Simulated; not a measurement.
A self-consistent single point of the (001) slab of ZrC (cut from a parent of space group no. 225; 8 atoms in the cell) with the unnamed code

Computed with PBE (plane waves, PAW; the unnamed code).

Input as run:

Unnamed-code input:
```yaml
# ZrC
crystal:
  lattice:
    - [3.333372, 0.000000, 0.000000]
    - [-3.333372, 3.333372, 0.000000]
    - [0.000000, 0.000000, 21.071198]
  atoms:
    - { symbol: C, position: [1.000000, 0.500000, 0.444071] }
    - { symbol: C, position: [0.000000, 0.000000, 0.332207] }
    - { symbol: C, position: [1.000000, 0.500000, 0.667793] }
    - { symbol: C, position: [0.000000, 0.000000, 0.555929] }
    - { symbol: Zr, position: [0.000000, 0.000000, 0.444071] }
    - { symbol: Zr, position: [1.000000, 0.500000, 0.332207] }
    - { symbol: Zr, position: [0.000000, 0.000000, 0.667793] }
    - { symbol: Zr, position: [1.000000, 0.500000, 0.555929] }
basis:
  ecutwfc: 30.9 Ry
kpoints:
  mp_grid: { grid: [13, 13, 1] }
hamiltonian:
  xc: pbe
  pseudopotentials: { kind: paw }
scf:
  occupations: { method: fermi_dirac, width: 0.0073 Ry }
output:
  forces: true
  eigenvalues: true
  stress: true
```

Output (repeated stretches shortened):

```
WARN dft: RAYON_NUM_THREADS=1 ignored (pool sized by the plan → 1); use --threads N
Pseudopotentials: kind: paw
Pseudopotential: C, paw, valence charge 4
Pseudopotential: Zr, paw, valence charge 12
Crystal: 8 atoms, lattice volume = 234.130 Å³
Basis set: ecut = 420.4159175005146 eV, 4631 PW (Γ), exchange–correlation on 48×64×288 points (8 copies of the dense FFT grid, shifted against one another)
Bands: 40, of which v1, the nominal top of the filled ones, is band 32 counted from 1 (31 counted from 0)
Symmetry: 16 space group operations
Space group: P4/nmm (ITA 129), of the structure as read, at distance tolerance 6.2e-5 Å
k-points: 28 of 169
Initial density: superposition of atomic densities (neutral atoms: chi_scale 0, normalization atom), corrected by the library's trained network
Initial wavefunctions: pseudopotential atomic-orbital guess
Eigensolver: davidson
Functional: x = pbe(κ = 0.804, μ = 0.2195149727645171), c = pbe(β = 0.06672455060314922)
SCF iter   1: F=—  HF=-17743.646401 eV  |F-HF|=—  |Δ(HF+E_count)|=         —  Δρ=2.49e-3  dr2=9.60e-2  ethr=1.77e-3  ⟨swp⟩=8.3  Hψ=5169  notcnv=0
all-band conjugate gradients solve this SCF's bands
preconditioner: auto → LDOS
SCF iter   2: F=—  HF=-17743.652426 eV  |F-HF|=—  |Δ(HF+E_count)|=   6.03e-3  Δρ=2.53e-3  dr2=1.15e-1  ethr=1.50e-4  ⟨swp⟩=2.3  Hψ=2025  notcnv=0  defer=10
SCF iter   3: F=—  HF=-17743.640288 eV  |F-HF|=—  |Δ(HF+E_count)|=   1.21e-2  Δρ=6.31e-4  dr2=3.01e-3  ethr=1.50e-4  ⟨swp⟩=2.0  Hψ=1641  notcnv=0  defer=10
SCF iter   4: F=—  HF=-17743.639850 eV  |F-HF|=—  |Δ(HF+E_count)|=   4.38e-4  Δρ=2.38e-4  dr2=2.20e-4  ethr=4.71e-6  ⟨swp⟩=2.0  Hψ=1534  notcnv=0  defer=10
SCF iter   5: F=—  HF=-17743.639808 eV  |F-HF|=—  |Δ(HF+E_count)|=   4.25e-5  Δρ=4.54e-5  dr2=6.33e-6  ethr=3.44e-7  ⟨swp⟩=2.5  Hψ=1738  notcnv=0  defer=10
SCF iter   6: F=—  HF=-17743.640028 eV  |F-HF|=—  |Δ(HF+E_count)|=   2.20e-4  Δρ=1.71e-5  dr2=9.71e-7  ethr=9.89e-9  ⟨swp⟩=2.9  Hψ=2081  notcnv=0  defer=6
SCF iter   7: F=-17743.640028 eV  HF=-17743.640028 eV  |F-HF|=2.51e-8  |Δ(HF+E_count)|=   5.63e-8  Δρ=5.08e-6  dr2=4.60e-8  ethr=1.56e-10  ⟨swp⟩=9.2  Hψ=5652  notcnv=0
SCF 1 converged in 7 iterations: F = -17743.640028 eV  dr2 = 4.60e-8
SCF converged after 7 iterations
Free energy (F): -17743.640028 eV
Harris-Foulkes:  -17743.640028 eV  (|F-HF|=2.51e-8)
Internal energy: -17743.595107 eV  (E = F + TS)
E sigma→0 (E₀):  -17743.617567 eV
Entropy (-TS):   -0.044921 eV (-5.615 meV/atom)
Fermi energy:    4.653836 eV
--- Per-component energies (eV) ---
  E_band       = -848.134605
  E_kinetic    = 1677.131340
  E_local      = -39326.337077  (includes V_loc(G=0)·N_el)
  E_nonlocal   = 418.227848
  E_hartree    = 18863.909543
  E_xc         = -840.319390
  E_vxc        = -1003.730698  (∫ρ·V_xc dr)
  E_paw        = -12207.628621  (= ΣΔE_a)
  E_vpaw       = -341.237105  (= ΣTr[D̂ρ^β])
  E_aug_tail   = 0.000136  (compensation charges beyond the density's cutoff)
  E_ewald      = 13671.421115
  E_smearing   = -0.044921  (= −TS)
  E_closure    = 0.000000  (closes the sum)
  Σ components = -17743.640028   (vs F -17743.640028, Δ=0.00e0)
--- Forces (eV/Å), atoms counted from 1 ---
  atom   1  C     -0.00000000     0.00000000    -0.53064008
  atom   2  C      0.00000000     0.00000000    -0.39952446
  atom   3  C     -0.00000000     0.00000000     0.39952446
  atom   4  C      0.00000000     0.00000000     0.53064008
  atom   5  Zr     0.00000000     0.00000000     0.05721637
  atom   6  Zr     0.00000000     0.00000000     1.16004835
  atom   7  Zr    -0.00000000     0.00000000    -1.16004835
  atom   8  Zr    -0.00000000     0.00000000    -0.05721637
  max |Σ_I F_I| component: 1.25e-16 eV/Å
--- Stress (GPa, compression-positive) ---
       -3.620764       0.000000       0.000000
        0.000000      -3.620764      -0.000000
        0.000000      -0.000000      -2.915709
  P = ⅓ Tr σ = -3.3857 GPa (-33.857 kbar)
  The stress holds the Pulay correction. Without it, at fixed plane waves, as pw.x and ABINIT print it: P = -3.4738 GPa
--- Band table (eV; the first three rows and the last of 28) ---
  k-point 0: bands = ["-43.7775", "-43.7769", "-43.5021", "-43.4380", "-22.1172", "-22.0800", "-21.7160", "-21.5967", "-21.5967", "-21.5821", "-21.5821", "-21.4231", "-21.4231", "-21.3995", "-21.3004", "-21.3004", "-6.2837", "-5.5473", "-5.2342", [...]
  k-point 1: bands = ["-43.7755", "-43.7749", "-43.4995", "-43.4372", "-22.1109", "-22.0799", "-21.7378", "-21.6231", "-21.5916", "-21.5876", "-21.5781", "-21.4724", "-21.4195", "-21.3734", "-21.3233", "-21.2997", "-6.1973", "-5.4667", "-5.1623", [...]
  k-point 2: bands = ["-43.7700", "-43.7695", "-43.4922", "-43.4352", "-22.0940", "-22.0810", "-21.7996", "-21.6955", "-21.6057", "-21.5775", "-21.5668", "-21.5492", "-21.4094", "-21.3798", "-21.3594", "-21.2983", "-5.9487", "-5.2357", "-4.9569", [...]
  k-point 27: bands = ["-43.7127", "-43.7127", "-43.4099", "-43.4089", "-21.9891", "-21.9809", "-21.9609", "-21.9458", "-21.9375", "-21.9348", "-21.7700", "-21.7635", "-21.5988", "-21.5913", "-21.5404", "-21.5337", "-5.1751", "-5.1645", "-4.5980", [...]
```

The run converged in 7 iterations.

The starting cell has typed, rounded lattice constants, without a prior relaxation at this level. The slab is cut from that crystal, and its faces are unrelaxed. Its lattice was rescaled by up to half a per cent. Spin polarisation is off, though cut faces can carry moments; the slab shows no gap. Forces in this geometry exceed 1 eV/Å.
